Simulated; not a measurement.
## Unnamed-code run on Al3Sc (P4mm, 4 atoms in the cell): self-consistent single point

Computed with PBE, PAW files (plane waves; the unnamed code).

This input was run:

Unnamed-code input:
```yaml
# Al3Sc
crystal:
  lattice:
    - [4.08770000, 0.00000000, 0.00000000]
    - [0.00000000, 4.08770000, 0.00000000]
    - [0.00000000, 0.00000000, 4.08770000]
  atoms:
    - { symbol: Sc, position: [0.00000000, 0.00000000, 0.01223200] }
    - { symbol: Al, position: [0.00000000, 0.50000000, 0.50000000] }
    - { symbol: Al, position: [0.50000000, 0.00000000, 0.50000000] }
    - { symbol: Al, position: [0.50000000, 0.50000000, 0.00000000] }
basis:
  ecutwfc: 30.9 Ry
kpoints:
  mp_grid: { grid: [8, 8, 8] }
hamiltonian:
  xc: pbe
  pseudopotentials: { paw: { folder: ./paw }, kind: paw }
scf:
  occupations: { method: fermi_dirac, width: 0.0073 Ry }
output:
  forces: true
  eigenvalues: true
  stress: true
```

Log, with long lists cut:

```
WARN dft: RAYON_NUM_THREADS=1 ignored (pool sized by the plan → 1); use --threads N
Pseudopotentials: kind: paw
Pseudopotential: Sc, paw, valence charge 11
Pseudopotential: Al, paw, valence charge 3
Crystal: 4 atoms, lattice volume = 68.303 Å³
Basis set: ecut = 420.4159175005146 eV, 1357 PW (Γ), exchange–correlation on 60×60×60 points (8 copies of the dense FFT grid, shifted against one another)
Bands: 14, of which v1, the nominal top of the filled ones, is band 10 counted from 1 (9 counted from 0)
Symmetry: 8 space group operations
Space group: P4mm (ITA 99), of the structure as read, at distance tolerance 4.1e-5 Å
k-points: 75 of 512 (time reversal used)
Initial density: superposition of atomic densities (chi_scale 0.1, normalization cell, long waves kept (reshape's long-wave potential 0.00 eV rms))
Initial wavefunctions: pseudopotential atomic-orbital guess
Eigensolver: davidson
Functional: x = pbe(κ = 0.804, μ = 0.2195149727645171), c = pbe(β = 0.06672455060314922)
SCF iter   1: F=—  HF=-3750.440668 eV  |F-HF|=—  |Δ(HF+E_count)|=         —  Δρ=2.60e-2  dr2=9.11e-1  ethr=3.10e-3  ⟨swp⟩=5.4  Hψ=5554  notcnv=0
all-band conjugate gradients solve this SCF's bands
preconditioner: auto → Kerker (q_TF=auto, 2.223 Å⁻¹)
SCF iter   2: F=—  HF=-3750.267061 eV  |F-HF|=—  |Δ(HF+E_count)|=   1.74e-1  Δρ=1.66e-2  dr2=2.81e-1  ethr=3.10e-3  ⟨swp⟩=2.0  Hψ=1884  notcnv=0
SCF iter   3: F=—  HF=-3750.155234 eV  |F-HF|=—  |Δ(HF+E_count)|=   1.12e-1  Δρ=5.96e-3  dr2=4.09e-2  ethr=1.40e-3  ⟨swp⟩=3.0  Hψ=1969  notcnv=0
SCF iter   4: F=—  HF=-3750.143347 eV  |F-HF|=—  |Δ(HF+E_count)|=   1.19e-2  Δρ=9.16e-4  dr2=3.69e-4  ethr=2.05e-4  ⟨swp⟩=2.2  Hψ=1705  notcnv=0
SCF iter   5: F=—  HF=-3750.143256 eV  |F-HF|=—  |Δ(HF+E_count)|=   9.09e-5  Δρ=1.27e-4  dr2=1.31e-5  ethr=1.84e-6  ⟨swp⟩=2.6  Hψ=1509  notcnv=0
SCF iter   6: F=—  HF=-3750.143192 eV  |F-HF|=—  |Δ(HF+E_count)|=   6.36e-5  Δρ=1.84e-5  dr2=2.07e-7  ethr=6.55e-8  ⟨swp⟩=2.2  Hψ=1342  notcnv=0
SCF iter   7: F=-3750.143192 eV  HF=-3750.143192 eV  |F-HF|=1.41e-9  |Δ(HF+E_count)|=   2.88e-8  Δρ=3.20e-6  dr2=5.09e-9  ethr=5.00e-10  ⟨swp⟩=4.5  Hψ=3712  notcnv=0
the search or the solves at the SCF's close seem to have found levels that the self-consistency loop had missed (the run counts 1) …
SCF 1 converged in 7 iterations: F = -3750.143192 eV  dr2 = 5.09e-9
SCF converged after 7 iterations
Free energy (F): -3750.143192 eV
Harris-Foulkes:  -3750.143192 eV  (|F-HF|=1.41e-9)
Internal energy: -3750.099633 eV  (E = F + TS)
E sigma→0 (E₀):  -3750.121413 eV
Entropy (-TS):   -0.043559 eV (-10.890 meV/atom)
Fermi energy:    9.214462 eV
--- Per-component energies (eV) ---
  E_band       = -126.061698
  E_kinetic    = 279.127151
  E_local      = -1009.263830  (includes V_loc(G=0)·N_el)
  E_nonlocal   = 172.921043
  E_hartree    = 405.205531
  E_xc         = -200.396189
  E_vxc        = -195.036973  (∫ρ·V_xc dr)
  E_paw        = -2399.624978  (= ΣΔE_a)
  E_vpaw       = -184.218928  (= ΣTr[D̂ρ^β])
  E_aug_tail   = 0.000038  (compensation charges beyond the density's cutoff)
  E_ewald      = -998.068398
  E_smearing   = -0.043559  (= −TS)
  E_closure    = 0.000000  (closes the sum)
  Σ components = -3750.143192   (vs F -3750.143192, Δ=0.00e0)
--- Forces (eV/Å), atoms counted from 1 ---
  atom   1  Sc    -0.00000000     0.00000000    -0.48493110
  atom   2  Al     0.00000000     0.00000000     0.21846578
  atom   3  Al     0.00000000     0.00000000     0.21846578
  atom   4  Al     0.00000000     0.00000000     0.04799828
  max |Σ_I F_I| component: 1.26e-6 eV/Å
--- Stress (GPa, compression-positive) ---
        1.309308       0.000000      -0.000000
        0.000000       1.309308       0.000000
       -0.000000       0.000000       1.322410
  P = ⅓ Tr σ = 1.3137 GPa (13.137 kbar)
  The stress holds the Pulay correction. Without it, at fixed plane waves, as pw.x and ABINIT print it: P = 1.2849 GPa
--- Band table (eV; the first three rows and the last of 75) ---
  k-point 0: bands = ["-39.7781", "-18.4795", "-18.4795", "-18.4795", "-0.8241", "6.5735", "6.5740", "7.3822", "7.3822", "7.3876", "10.4493", "10.4963", "10.4963", "10.4968"]
  k-point 1: bands = ["-39.7779", "-18.4842", "-18.4791", "-18.4791", "-0.6806", "5.5176", "6.6868", "7.4001", "7.4001", "8.0763", "10.4146", "10.4146", "10.5417", "11.0211"]
  k-point 2: bands = ["-39.7774", "-18.4956", "-18.4783", "-18.4783", "-0.2573", "4.0671", "7.0077", "7.4395", "7.4395", "8.8745", "10.2722", "10.2722", "10.6557", "11.6203"]
  k-point 74: bands = ["-39.7745", "-18.5030", "-18.5030", "-18.5029", "4.3967", "4.4000", "4.4000", "4.7303", "6.2392", "6.2392", "6.2411", "10.1512", "11.8095", "11.8142"]
```

The run converged in 7 iterations.

The starting cell has typed, rounded lattice constants, without a prior relaxation at this level. Its lattice was rescaled by up to half a per cent. One atom was moved a little off its site on purpose. The unnamed code's pressure includes its estimate of the finite-basis (Pulay) stress.
